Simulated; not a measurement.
Base system: SrZrO3 in the cubic perovskite structure (space group Pm-3m, No. 221; a = 4.130 Å).

Modification: cell and atoms relaxed at a pressure of 7.5 GPa.

Levels (PAW): PBEsol (420 eV, without spin-orbit coupling); PBEsol+SOC (420 eV, noncollinear with spin-orbit coupling).

The geometry is relaxed with PBEsol.

| Item | Result |
|---|---|
| PBEsol smallest direct gap | 3.58 eV |
| PBEsol lowest conduction level above the VBM at special points | Γ 3.39 eV; X 3.88 eV; M 6.21 eV; R 6.26 eV |

Problem. How does going to PBEsol+SOC change the smallest direct gap and the lowest conduction level above the VBM at special points, and what electron masses does PBEsol+SOC give at Γ?

Solution. The smallest direct gap drops by 0.07 eV (3.58 eV → 3.51 eV); the lowest conduction level above the VBM at special points changes from Γ 3.39 eV; X 3.88 eV; M 6.21 eV; R 6.26 eV to Γ 3.36 eV; X 3.88 eV; M 6.18 eV; R 6.25 eV; with PBEsol+SOC, the electron mass (degenerate bands, along [100]) amounts to 0.33, 0.78 mₑ (at Γ).

Single points use the geometry relaxed with PBEsol. The spin-orbit shifts are approximate. Load acts through the strain it causes; cell and atoms are relaxed under it. Effective masses come from finite differences of ±0.01 Å⁻¹. Whether these cells are dynamically stable was not tested. Competing high-pressure phases were not computed. Many cubic perovskites are stable only at high temperature; tilts and polar distortions were not tested.
